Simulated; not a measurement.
Step 3 of the relaxation of Li on the Zn site + 1 H in wurtzite ZnO, charge 0: positions (Å) and forces (eV/Å). Method: PBE, PAW (plane waves to 420 eV). 2×2×2 shifted k-points, no spin polarisation. The relaxation began from host sites, with small random moves. Other starts of this defect can end lower.

```
97
Lattice="9.8385 0.0000 0.0000 0.0000 11.3605 0.0000 0.0000 0.0000 10.5876" Properties=species:S:1:pos:R:3:forces:R:3 pbc="T T T"
Li    -0.0013     1.1682     5.5702   -0.0001    0.0229   -0.0174
Zn    -0.0124     3.8114     2.5075    0.0321   -0.0017   -0.1991
Zn     1.6052     0.9613     2.6992    0.1238   -0.0427   -0.0160
Zn     1.7442     4.8025     5.3058   -0.0094    0.0479    0.0696
O      0.0014     1.9107     1.9932   -0.0981    0.0112   -0.0241
O     -0.0045     3.9762     4.5587    0.0706   -0.0045    0.0654
O      1.6366     0.9275     4.6684   -0.0512   -0.0505    0.0237
O      1.6503     4.7559     1.9839   -0.0340   -0.0120    0.0368
Zn     0.0002     1.8883    10.5607   -0.0115    0.0021    0.0474
Zn     0.0091     3.7575     7.9185   -0.0956   -0.0853   -0.0504
Zn     1.6324     0.9831     7.9201    0.0041   -0.1262    0.0959
Zn     1.6387     4.7392    10.5647   -0.0043    0.0101   -0.0703
O     -0.0062     1.8846     7.3104    0.0030    0.0091   -0.0447
O     -0.0084     3.7922     9.9338    0.0224    0.0453    0.0625
O      1.6413     0.9490     9.9417    0.0094    0.0195   -0.0703
O      1.6297     4.7346     7.2847    0.0918    0.0757    0.0085
Zn    -0.0020     7.5859     5.2907   -0.0206    0.0612   -0.0241
Zn     0.0084     9.4806     2.6225   -0.0478   -0.0072    0.0723
Zn     1.6442     6.6488     2.6300   -0.0081    0.0115   -0.0321
Zn     1.6503    10.3898     5.2742    0.2102    0.0647   -0.0510
O     -0.0030     7.5806     1.9942    0.0178   -0.0081   -0.0122
O      0.0025     9.4749     4.6414   -0.0808   -0.0872   -0.0318
O      1.6420     6.6556     4.6375    0.0119   -0.0157   -0.0071
O      1.6386    10.4261     1.9950    0.0195    0.0492    0.0008
Zn    -0.0034     7.5830    10.5725    0.0008   -0.0090    0.0048
Zn    -0.0014     9.4795     7.9366   -0.0046   -0.0019   -0.0340
Zn     1.6364     6.6438     7.9315   -0.0221   -0.0724    0.0008
Zn     1.6449    10.4272    10.5774   -0.0242   -0.0344    0.0188
O     -0.0052     7.5794     7.2894   -0.0156   -0.0162    0.0225
O      0.0001     9.4731     9.9386    0.0121    0.0159    0.0123
O      1.6362     6.6336     9.9320    0.0019    0.0064    0.0161
O      1.6395    10.4178     7.2860   -0.0522    0.0578    0.0119
Zn     3.2569     1.8639     5.2717   -0.0836    0.0282    0.0735
Zn     3.2772     3.7789     2.6211    0.0074    0.0281    0.0711
Zn     4.9146     0.9601     2.6488    0.0365   -0.0117   -0.0010
Zn     4.9201     4.7264     5.2871   -0.0224   -0.0891   -0.0341
O      3.2712     1.8933     2.0066   -0.0682   -0.0302   -0.0169
O      3.2753     3.7783     4.6414    0.0565    0.0006   -0.0717
O      4.9241     0.9629     4.6531    0.0744   -0.0449   -0.0186
O      4.9150     4.7392     2.0000   -0.0108    0.0027   -0.0012
Zn     3.2708     1.8903    10.5874    0.0269    0.0122    0.0240
Zn     3.2774     3.7758     7.9326    0.0099    0.0422    0.0026
Zn     4.9168     0.9481     7.9293    0.0031    0.0198    0.0073
Zn     4.9119     4.7381    10.5829    0.0203   -0.0122   -0.0164
O      3.2823     1.8958     7.2927    0.0373    0.0115   -0.0363
O      3.2771     3.7899     9.9380   -0.0162   -0.0207   -0.0020
O      4.9144     0.9545     9.9379   -0.0115   -0.0048    0.0010
O      4.9151     4.7318     7.2859   -0.0246    0.0446    0.0415
Zn     3.2935     7.5893     5.2847    0.0309   -0.0338    0.0022
Zn     3.2794     9.4903     2.6311    0.0084   -0.0198   -0.0440
Zn     4.9100     6.6360     2.6316    0.0302   -0.0193    0.0012
Zn     4.9154    10.4310     5.2822    0.0249    0.0506    0.0093
O      3.2810     7.5888     1.9900   -0.0180    0.0124    0.0079
O      3.3007     9.4605     4.6330   -0.0749    0.0204    0.0263
O      4.9166     6.6111     4.6396   -0.0027    0.0588    0.0050
O      4.9210    10.4281     1.9890   -0.0197    0.0120    0.0200
Zn     3.2766     7.5830    10.5712    0.0081   -0.0081    0.0026
Zn     3.2727     9.4788     7.9246    0.0363   -0.0302    0.0289
Zn     4.9186     6.6274     7.9320   -0.0126   -0.0199   -0.0046
Zn     4.9179    10.4230    10.5720    0.0042   -0.0029   -0.0035
O      3.2791     7.5718     7.2888    0.0072    0.0502   -0.0102
O      3.2794     9.4713     9.9326   -0.0015    0.0111   -0.0129
O      4.9153     6.6280     9.9354   -0.0045    0.0102    0.0044
O      4.9209    10.4145     7.2904   -0.0223   -0.0059   -0.0225
Zn     6.6131     1.8568     5.2955   -0.0695    0.0656   -0.0490
Zn     6.5454     3.7814     2.6435    0.0340    0.0111   -0.0634
Zn     8.1982     0.9433     2.6679    0.0760    0.0791    0.1245
Zn     8.1046     4.7961     5.3052   -0.0881    0.0546    0.0750
O      6.5651     1.8981     2.0025   -0.0485   -0.0065   -0.0182
O      6.5569     3.7755     4.6440    0.0164   -0.0198    0.0306
O      8.2110     0.9259     4.6543    0.0405   -0.0479   -0.0347
O      8.1749     4.7557     1.9825   -0.0079    0.0106    0.0528
Zn     6.5544     1.8902    10.5835   -0.0101    0.0375    0.0348
Zn     6.5487     3.7859     7.9403    0.0167   -0.0274   -0.0418
Zn     8.2015     0.9723     7.9358   -0.0101   -0.0453    0.0729
Zn     8.1841     4.7423    10.5633    0.0087   -0.0077   -0.0468
O      6.5531     1.9007     7.3004   -0.0085   -0.0246    0.0106
O      6.5498     3.7896     9.9367   -0.0094   -0.0015    0.0404
O      8.1901     0.9494     9.9538    0.0074   -0.0002   -0.0796
O      8.1983     4.7281     7.2858    0.0043    0.0037   -0.0045
Zn     6.5410     7.5848     5.2858   -0.0150   -0.0291   -0.0013
Zn     6.5510     9.4773     2.6295    0.0393    0.0183   -0.0323
Zn     8.1879     6.6543     2.6252    0.0038   -0.0366   -0.0021
Zn     8.1699    10.3984     5.2669   -0.0544   -0.0004   -0.0287
O      6.5487     7.5829     1.9875   -0.0170    0.0096    0.0080
O      6.5380     9.4577     4.6337    0.0039    0.0087    0.0124
O      8.1923     6.6530     4.6359    0.0014   -0.0241   -0.0044
O      8.2008    10.4189     2.0006   -0.0318   -0.0537   -0.0633
Zn     6.5517     7.5853    10.5684    0.0078   -0.0179    0.0040
Zn     6.5625     9.4731     7.9224    0.0130    0.0052    0.0422
Zn     8.1964     6.6171     7.9299    0.0230    0.0887    0.0131
Zn     8.1964    10.4213    10.5763    0.0033   -0.0231    0.0556
O      6.5569     7.5731     7.2897    0.0158   -0.0138   -0.0075
O      6.5583     9.4737     9.9327   -0.0096    0.0042   -0.0213
O      8.1950     6.6360     9.9325   -0.0086   -0.0021    0.0011
O      8.1998    10.4215     7.2854    0.0090    0.0174   -0.0147
H      0.0144     3.0493     4.8468   -0.0154   -0.0313    0.0176
```

The cell's energy here lies 0.028 eV above the relaxed end, reached after 6 steps.
